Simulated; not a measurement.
## A computed series for TlBr: response to strain

Take TlBr in the CsCl type structure (space group Pm-3m, No. 221; a = 3.8395 Å) as the base. Axes: x, y, z lie along the cube axes.

Strains are applied to the cell and any free atomic positions relax; under biaxial strain the out-of-plane vector relaxes too.

All numbers come from Kohn–Sham DFT with the LDA functional, run with PAW and 420 eV plane waves, no spin-orbit coupling.

Notes on the quantities. pressure: mean of the normal stresses, compression positive.

| change | out-of-plane strain | band gap | pressure | electron mass |
|---|---|---|---|---|
| base | – | 1.37 eV | -0.01 GPa | 0.12 mₑ along k, 0.19 mₑ across (at X) |
| biaxial strain −2.50 %, plane normal [111], relaxed out of plane | +3.07 % | 1.15 eV | 0.87 GPa | 0.16 mₑ along k, 0.46 mₑ across (at R) |
| biaxial strain −2.08 %, plane normal [111], relaxed out of plane | +2.42 % | 1.21 eV | 0.73 GPa | 0.15 mₑ along k, 0.47 mₑ across (at R) |
| biaxial strain −1.67 %, plane normal [111], relaxed out of plane | +1.86 % | 1.26 eV | 0.59 GPa | 0.15 mₑ along k, 0.48 mₑ across (at R) |
| biaxial strain −1.25 %, plane normal [111], relaxed out of plane | +1.31 % | 1.32 eV | 0.45 GPa | 0.11 mₑ along k, 0.18 mₑ across (at X) |
| biaxial strain −0.83 %, plane normal [111], relaxed out of plane | +0.83 % | 1.34 eV | 0.29 GPa | 0.11 mₑ along k, 0.18 mₑ across (at X) |
| biaxial strain −0.42 %, plane normal [111], relaxed out of plane | +0.40 % | 1.35 eV | 0.15 GPa | 0.11 mₑ along k, 0.18 mₑ across (at X) |
| biaxial strain +0.83 %, plane normal [111], relaxed out of plane | -0.75 % | 1.39 eV | -0.29 GPa | 0.12 mₑ along k, 0.19 mₑ across (at X) |
| biaxial strain +1.25 %, plane normal [111], relaxed out of plane | -1.09 % | 1.40 eV | -0.43 GPa | 0.12 mₑ along k, 0.19 mₑ across (at X) |
| biaxial strain +2.08 %, plane normal [111], relaxed out of plane | -1.70 % | 1.42 eV | -0.69 GPa | 0.12 mₑ along k, 0.19 mₑ across (at X) |

Spin-orbit coupling, missing from the scalar runs, can matter with Tl. Effective masses come from finite differences of ±0.01 Å⁻¹. Along k means along the line from Γ to the band edge. Stability against distortions was not tested.
